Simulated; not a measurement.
Surface energy of the (110) surface of fcc Ca in its 1x1 cell, outermost plane spacing 1.96 Å in the ideal cut, worked from total energies, which count from the potentials' own zero.

The numbers are results of LDA, at the PBE geometry (plane waves to 420 eV, PAW), not measurements.

Model: 6-atom slab, 9.8 Å thick at the start (thin: gaps and levels are the slab's own), 10x7x1 mesh, Fermi-Dirac 0.1 eV, dipole correction, single point; on the structure that PBE left under its start's symmetry; no spin, no spin-orbit, no U.

```csv
quantity,value
"slab, Ca6",-10633.8557 eV
"bulk cell, Ca, on the slab's in-plane mesh",-1772.5804 eV
area of one face,21.624 Å²
```

Problem. What surface energy follows, as the mean over the slab's two faces?

Solution. the slab holds N = 6 bulk cells, so E(slab) − N·E(bulk) = 1.627 eV. Divided by 2A = 43.25 Å² this is 37.6 meV/Å², and with 1 eV/Å² = 16.02 J/m², γ = 0.60 J/m².
